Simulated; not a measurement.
Consider the formation energy of Al(C6Cl)4 (P31m) from the elements. Reaction: Al (fcc) + 24 C (graphite) + 2 Cl2 (gas) → Al(C6Cl)4 (P31m). The sign is products less reactants. The value is per atom of the solid.

Al(C6Cl)4 (P31m), 29 atoms in the cell; this is a structure built by hand that this text hasn't matched to a measured one, k-point mesh 5×5×4 on the run's own vectors.
```
CELL_PARAMETERS angstrom
      8.52776     0.00000     0.00000
     -4.26388     7.38526     0.00000
      0.00000     0.00000     9.20589
ATOMIC_POSITIONS crystal
  C  0.83335 0.16655 0.99887
  C  0.00000 0.33330 0.99839
  C  0.00000 0.49989 0.99840
  C  0.16663 0.66674 0.99852
  C  0.16655 0.83335 0.99887
  C  0.33330 0.00000 0.99839
  C  0.33320 0.16665 0.99887
  C  0.49990 0.33326 0.99852
  C  0.50011 0.50011 0.99840
  C  0.66670 0.66670 0.99839
  C  0.66680 0.83345 0.99887
  C  0.83342 0.00000 0.00004
  C  0.00000 0.00000 0.00131
  C  0.16658 0.16658 0.00004
  C  0.16665 0.33320 0.99887
  C  0.33326 0.49990 0.99852
  C  0.33333 0.66667 0.99848
  C  0.50010 0.83337 0.99852
  C  0.49989 0.00000 0.99840
  C  0.66674 0.16663 0.99852
  C  0.66667 0.33333 0.99848
  C  0.83337 0.50010 0.99852
  C  0.83345 0.66680 0.99887
  C  0.00000 0.83342 0.00004
  Al 0.00000 0.00000 0.42766
  Cl 0.00000 0.00000 0.66189
  Cl 0.23940 0.00000 0.35128
  Cl 0.00000 0.23940 0.35128
  Cl 0.76060 0.76060 0.35128
```

Al (fcc, Fm-3m), 1 atom in the cell, k-point mesh 26×26×26 on the run's own vectors. Conventional cell: a = b = c = 3.9834 Å, α = β = γ = 90.00°.

C (graphite, P6₃/mmc), 4 atoms in the cell, k-point mesh 18×18×6 on the run's own vectors. Conventional cell: a = b = 2.4650 Å, c = 6.7419 Å, α = β = 90.00°, γ = 120.00°.

An isolated Cl2 molecule (singlet) in a box of 11 × 11 × 14 Å.

Plane-wave PAW calculations with the program, its default PAW set, cutoff 420 eV, 500 eV for r2SCAN. The structures are at rest with PBE+D3(BJ); other levels are single points on them. Neutral cells; Fermi-Dirac smearing of at most 0.10 eV in the solids, energies taken to zero width. The lattices are those relaxed with PBE+D3(BJ), so at other levels the solids can be strained, which adds to the spread. Larger cells are relaxed from a start prepared with the learned potential CHGNet, on a coarser mesh till forces fall under 0.03 eV/Å, which some starts already meet. A dispersion term (D3(BJ), or D4 for r2SCAN) was computed beside these levels and is taken off wherever the name lacks it. Static lattices, no vibrational contributions. No structure search was made; lower ones may exist.

Give the value at the level PBE.

-0.24 eV/atom, for Al (fcc) + 24 C (graphite) + 2 Cl2 (gas) → Al(C6Cl)4 (P31m).

What do the other levels give, and how wide is the spread?


```
Functional  value (eV/atom)  less PBE
----------  ---------------  --------
PBE+D3(BJ)            -0.21      0.03
r2SCAN+D4             -0.24      0.00
```

The levels shown span 0.03 eV/atom, from PBE (-0.24) to PBE+D3(BJ) (-0.21).
